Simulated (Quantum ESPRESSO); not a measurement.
## Variants of one calculation on Ba2SrB18 (P4/mmm, 21 atoms in the cell)

Space group P4/mmm (No. 123); a = 4.2535 Å, b = 4.2535 Å, c = 12.7597 Å, α = 90.00°, β = 90.00°, γ = 90.00°

```tsv
atom	site	symmetry	x	y	z
Ba	2g	4mm	0.0000	0.0000	0.3329
Sr	1a	4/mmm	0.0000	0.0000	0.0000
B	8t	.m.	0.2041	0.5000	0.1653
B	4o	m2m.	0.2046	0.5000	0.5000
B	2h	4mm	0.5000	0.5000	0.2642
B	2h	4mm	0.5000	0.5000	0.4014
B	2h	4mm	0.5000	0.5000	0.0672
```

Base run A: PBEsol, GBRV 1.5 ultrasoft (PBESOL) pseudopotentials run with Quantum ESPRESSO, self-consistent single point.

Its settings: ecutwfc = 40 Ry; ecutrho = 200 Ry; occupations = fixed; potentials = {Ba: ba_pbesol_v1.uspp.F.UPF, Sr: sr_pbesol_v1.uspp.F.UPF, B: b_pbesol_v1.4.uspp.F.UPF}; K_POINTS = automatic 8 8 3 0 0 0; nbnd = 46; conv_thr = 1e-10 Ry; mixing_beta = 0.7.

The starting cell comes from a database of computed structures (which also holds hypothetical and non-ambient phases and stackings), without a prior relaxation at this level. In the base run, with a pressure of about -3 GPa the cell is away from its equilibrium volume at this level.

A dash stands where there is no value to compare (another energy zero or no entropy term, no result, no spin, no clean gap, or a mesh too coarse for one). 

Run A gave: pressure (GPa) -3.15; largest force (eV/Å) 0.116; gap on the mesh (eV) 0.046.

Runs:
- B: pseudopotentials: {Ba: ba_pbesol_v1.uspp.F.UPF, Sr: sr_pbesol_v1.uspp.F.UPF, B: b_pbesol_v1.4.uspp.F.UPF} → {Ba: ba_lda_v1.uspp.F.UPF, Sr: sr_lda_v1.uspp.F.UPF, B: b_lda_v1.4.uspp.F.UPF} [LDA (PZ)]
- C: pseudopotentials: {Ba: ba_pbesol_v1.uspp.F.UPF, Sr: sr_pbesol_v1.uspp.F.UPF, B: b_pbesol_v1.4.uspp.F.UPF} → {Ba: ba_pbe_v1.uspp.F.UPF, Sr: sr_pbe_v1.uspp.F.UPF, B: b_pbe_v1.4.uspp.F.UPF}; input_dft: default → blyp [BLYP]

Task: What does run C change against A?

Result: The pressure goes from -3.15 to 3.16 GPa and the largest force goes from 0.116 to 0.127 eV/Å.

Task: What does run B change against A?

Result: The pressure goes from -3.15 to -6.63 GPa, the largest force goes from 0.116 to 0.273 eV/Å and the gap on the mesh hardly changes (0.046 to 0.045 eV).

```json
[
 {"run": "A", "pressure (GPa)": "-3.15", "largest force (eV/Å)": "0.116", "gap on the mesh (eV)": "0.046"},
 {"run": "B", "pressure (GPa)": "-6.63", "largest force (eV/Å)": "0.273", "gap on the mesh (eV)": "0.045"},
 {"run": "C", "pressure (GPa)": "3.16", "largest force (eV/Å)": "0.127", "gap on the mesh (eV)": "–"}
]
```

Left out of this page: 1 run of the series held back from this collection; 1 run of the series failed or unconverged.
